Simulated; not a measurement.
Step 1 of the relaxation of Bi on the As site in zinc-blende BAs, charge 0: positions (Å) and forces (eV/Å). Level of theory: PBE, PAW (plane waves to 420 eV). 2×2×2 shifted k-points, no spin polarisation. The relaxation began from host sites, with small random moves. Other starts of this defect can end lower.

```
64
Lattice="9.6190 0.0000 0.0000 0.0000 0.0000 -9.6190 0.0000 9.6190 0.0000" Properties=species:S:1:pos:R:3:forces:R:3 pbc="T T T"
B      0.0152     0.0508    -0.0281   -0.4148   -0.9065    0.3591
B     -0.0545     2.3857    -2.3883   -1.6780   -1.9712   -2.7005
B      2.3971     2.3464     0.0116    1.2291   -0.6727    1.6628
B      2.4295     0.0295    -2.3588   -0.2154   -0.3029   -0.8948
Bi     1.1589     3.6140    -1.2432    1.3219    0.0569    0.8612
As     1.2410     1.2450    -3.6242   -0.7978   -0.6841    0.2785
As     3.6066     1.2499    -1.2390    0.0497   -1.1606    1.5605
As     3.5685     3.6320    -3.6457    1.1264   -0.1778    0.4552
B      0.0317     4.8320     0.0457   -2.5545    1.6841    1.1354
B      0.0494     7.2229    -2.3718   -1.1995    0.1134   -0.2313
B      2.3690     7.1686     0.0155    0.2973    0.6513    0.1360
B      2.4612     4.8181    -2.4232    0.9371    2.2019   -1.4307
As     1.2023     8.4233    -1.2084    0.3599    0.2281    0.5229
As     1.1679     6.0606    -3.6016    1.0633   -0.8889   -0.2923
As     3.6367     6.0566    -1.1756   -0.5481   -0.6226   -0.7199
As     3.6105     8.4112    -3.6007   -0.0415    0.2852    0.0567
B      0.0046     0.0077    -4.8089    0.1888   -0.0423    0.0656
B     -0.0212     2.3990    -7.1584    0.1363    0.1709   -1.0627
B      2.3952     2.4562    -4.8388    0.3229   -0.5776    0.0949
B      2.4105     0.0055    -7.2185    0.0160   -0.4258    0.2686
As     1.2085     3.6042    -6.0178   -0.0126    0.2940   -0.4983
As     1.1916     1.1556    -8.3806    0.1291    0.8453   -0.2937
As     3.6148     1.1989    -6.0087   -0.1697    0.2341   -0.0826
As     3.5783     3.6101    -8.3641    0.4423   -0.1279   -1.3172
B      0.0330     4.7645    -4.8315   -0.2733    0.9637    0.2211
B     -0.0048     7.2204    -7.2098    0.0486   -0.0655    0.0534
B      2.4122     7.2177    -4.8132   -0.3559    0.1776    0.0589
B      2.3824     4.8498    -7.2526    0.4115   -0.7872    1.1070
As     1.1971     8.4183    -6.0190    0.2639    0.0705    0.1328
As     1.1869     5.9699    -8.3766   -0.2767    1.2813   -0.4682
As     3.5989     6.0154    -6.0107    0.1233    0.0287   -0.0735
As     3.6158     8.4184    -8.4153   -0.3098   -0.1067   -0.1070
B      4.8117     0.0087    -0.0003   -0.0962    0.0076   -0.2831
B      4.7845     2.3770    -2.3578    0.4687    1.0023   -1.3301
B      7.1958     2.3622    -0.0381    0.2324    0.4670    0.2875
B      7.2083     0.0056    -2.4084   -0.1625   -0.6245   -0.2111
As     6.0187     3.6025    -1.2059   -0.1758    0.1289   -0.4309
As     6.0103     1.1957    -3.6013   -0.1247    0.2723    0.0864
As     8.3848     1.1659    -1.2379    0.2173    0.3789    0.3075
As     8.4490     3.6018    -3.6573   -0.7645   -0.0755    0.5916
B      4.8134     4.8351    -0.0541    0.0166   -0.4779    1.0811
B      4.8099     7.2052    -2.4051    0.1357    0.3572    0.0572
B      7.2195     7.2187    -0.0058   -0.3468    0.3268    0.3771
B      7.2076     4.8460    -2.4519    0.4402   -0.7244    0.5143
As     6.0132     8.4077    -1.2032   -0.0611    0.2934   -0.0096
As     6.0077     6.0104    -3.5993   -0.1859    0.2279   -0.3441
As     8.3737     6.0435    -1.1747    0.9901   -0.3685   -0.3127
As     8.4184     8.4078    -3.6071    0.2317    0.2046    0.2069
B      4.8109     0.0088    -4.8083   -0.0123   -0.2222    0.1180
B      4.8064     2.4051    -7.2227    0.0463    0.1317    0.3851
B      7.2205     2.4000    -4.8051   -0.1800    0.0308   -0.1525
B      7.2135     0.0056    -7.2073   -0.0337   -0.1191   -0.0198
As     6.0065     3.6063    -6.0047    0.1899   -0.0533   -0.1710
As     6.0096     1.2057    -8.4085   -0.0514   -0.0881   -0.1854
As     8.4192     1.1938    -6.0117   -0.2859    0.0012    0.3296
As     8.4064     3.6227    -8.4736   -0.0156   -0.5300    1.0415
B      4.8168     4.8137    -4.8064   -0.1534   -0.0632   -0.1761
B      4.8111     7.2192    -7.2069   -0.0025   -0.0715   -0.1287
B      7.2142     7.2128    -4.8006   -0.0442   -0.0244   -0.0113
B      7.2139     4.8068    -7.2228   -0.0373   -0.0173   -0.0360
As     6.0075     8.4138    -6.0045    0.1172    0.1036   -0.0373
As     6.0163     6.0133    -8.4243   -0.1428   -0.0012    0.0728
As     8.4164     6.0194    -6.0070    0.0224   -0.3906   -0.0878
As     8.4143     8.4229    -8.4106    0.1481    0.1508   -0.3864
```

The cell's energy here lies 1.73 eV above the relaxed end, reached after 4 steps.
